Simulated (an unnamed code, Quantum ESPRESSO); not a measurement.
An unnamed-code input for a self-consistent single point of Ga3P (I4/mmm, 4 atoms in the cell) (DFT, PBEsol, plane waves, PAW files made with PBE):

Unnamed-code input:
```yaml
# Ga3P
crystal:
  lattice:
    - [-1.845374, 1.845374, 5.089199]
    - [1.845374, -1.845374, 5.089199]
    - [1.845374, 1.845374, -5.089199]
  atoms:
    - { symbol: Ga, position: [0.750000, 0.250000, 0.500000] }
    - { symbol: Ga, position: [0.250000, 0.750000, 0.500000] }
    - { symbol: Ga, position: [0.500000, 0.500000, 0.000000] }
    - { symbol: P, position: [0.000000, 0.000000, 0.000000] }
kpoints:
  mp_grid:
    grid: [8, 8, 8]
hamiltonian:
  xc: pbesol
  pseudopotentials:
    paw: { folder: ./paw }
    kind: paw
scf:
  occupations:
    method: fermi_dirac
    width: 0.1
output:
  forces: true
  eigenvalues: true
  stress: true
```

Give the Quantum ESPRESSO input for the same structure, mesh, smearing and functional.

This is the input that was run; spellings and numerical settings could be chosen otherwise.

```fortran
&CONTROL
  calculation = 'scf'
  prefix = 'Ga3P'
  outdir = './out'
  pseudo_dir = './'
  tprnfor = .true.
  tstress = .true.
/
&SYSTEM
  ibrav = 7
  celldm(1) = 6.97450292
  celldm(3) = 2.7578144051
  nat = 4
  ntyp = 2
  ecutwfc = 80
  occupations = 'smearing'
  smearing = 'fermi-dirac'
  degauss = 0.0073499
/
&ELECTRONS
  conv_thr = 1.0d-10
  mixing_beta = 0.3
/
ATOMIC_SPECIES
Ga    69.7230  Ga.upf
P     30.9738  P.upf
ATOMIC_POSITIONS {crystal}
Ga   -0.50000000    0.25000000    0.75000000
Ga   -0.50000000    0.75000000    0.25000000
Ga    0.00000000    0.50000000    0.50000000
P     0.00000000    0.00000000    0.00000000
K_POINTS {automatic}
8 8 8  0 0 0
```

Basis, cutoffs, solver keys and any potentials are the target program's own. This input uses DFT, PBEsol, plane waves, PseudoDojo standard norm-conserving (PBESOL) pseudopotentials. Both were run: pressure 0.16 GPa in the unnamed code and 0.25 in Quantum ESPRESSO. The unnamed code's pressure is the one without its finite-basis correction.

On Quantum ESPRESSO: the starting cell comes from a database of computed structures (which also holds hypothetical and non-ambient phases and stackings), without a prior relaxation at this level. For this run, on top of that: lattice scaled by 0.98. The run gives no clean gap (levels at the Fermi energy touch, overlap or are partly filled at this smearing).

On the unnamed code: the starting cell comes from a database of computed structures (which also holds hypothetical and non-ambient phases and stackings), without a prior relaxation at this level. For this run, on top of that: lattice scaled by 0.98. The bands overlap by about 5 eV, far more than the smearing of 0.1 eV, so this structure is a metal at this level.
